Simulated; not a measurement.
# Lu: pressure series

Base system: Lu in the hcp (Mg type) structure (space group P6_3/mmc, No. 194; a = 3.507 Å, c = 5.462 Å).

Cell and atoms are relaxed at each pressure.

Calculations: PBE/PAW, no SOC, earlier PAW set.

```json
[
 {"P (GPa)": "-1.99", "V (Å³/atom)": "30.473"},
 {"P (GPa)": "-1.00", "V (Å³/atom)": "29.745"},
 {"P (GPa)": "0.30", "V (Å³/atom)": "28.909"},
 {"P (GPa)": "0.70", "V (Å³/atom)": "28.671"},
 {"P (GPa)": "1.49", "V (Å³/atom)": "28.224"},
 {"P (GPa)": "2.99", "V (Å³/atom)": "27.455"},
 {"P (GPa)": "4.99", "V (Å³/atom)": "26.556"},
 {"P (GPa)": "7.49", "V (Å³/atom)": "25.582"},
 {"P (GPa)": "9.99", "V (Å³/atom)": "24.732"}
]
```

A third-order Birch–Murnaghan fit to these points gives V₀ = 29.09 Å³/atom, B₀ = 47 GPa and B₀′ = 3.4. At pressure 10 GPa the volume is 85.0 % of V₀.

Load acts through the strain it causes; cell and atoms are relaxed under it. Stability against distortions was not tested. No other phases were tried under pressure.
